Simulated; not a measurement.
Consider the energy of the free Ge(111) sheet (cell A) over Ge (diamond, Fd-3m). Reaction: 2 Ge (diamond) → cell A. Negative: the products are lower in energy. The value is per atom of the right-hand side.

Cell A: a sheet of composition Ge2 laid out as a (111) plane of Ge (diamond, Fd-3m), 2 atoms, hexagonal cell of 4.07 Å (14.4 Å²), symmetry P-3m1, 0.7 Å thick under 16 Å of vacuum, in-plane vectors held at the crystal's; planes from bottom to top: Ge × 2; all atoms within 0.5 Å of the crystal's sites, so no reconstruction, which faces of such crystals often take at lower energy; a model cell; spin state with PBE: run without spin, k-point mesh 8×8×1.
```
Ge
1.0
    4.07419     0.00000     0.00000
   -2.03709     3.52835     0.00000
    0.00000     0.00000    16.69241
Ge
2
Cartesian
  0.00000   2.35223   8.01156
  2.03709   1.17612   8.68085
```

Reference: Ge (diamond, Fd-3m), 2 atoms in the cell, a perfect crystal on lattice vectors that match the other cells', k-point mesh 8×8×9 on the run's own vectors.

Plane-wave PAW calculations with the program, its PAW set soft_1, cutoff 420 eV, 500 eV for r2SCAN. The structures are at rest with PBE, within the held lattices; other levels are single points on them. HSE06 runs on coarser k-point meshes, mended by the PBE difference between the two meshes. Neutral cells; Fermi-Dirac smearing of at most 0.05 eV in the solids, energies taken to zero width. The lattices are those relaxed with PBE or held as stated, so at other levels the solids can be strained, which adds to the spread. A dispersion term (D3(BJ), or D4 for r2SCAN) was computed beside these levels and is taken off wherever the name lacks it. Nuclei at rest; no vibrational terms. Cell A has symmetry P-3m1 and got no random move, so less symmetric positions, which may lie lower, weren't tried.

**Question.** Estimate the value that PBE returns for this input.

**Answer.** 478 meV/atom, for 2 Ge (diamond) → cell A.

**Question.** List the value at the remaining levels and say how far they part.

**Answer.** 
| Functional | value (meV/atom) | less PBE |
|---|---|---|
| r2SCAN | 578 | 100 |
| HSE06 | 580 | 102 |

The levels span 102 meV/atom, from PBE (478) to HSE06 (580).
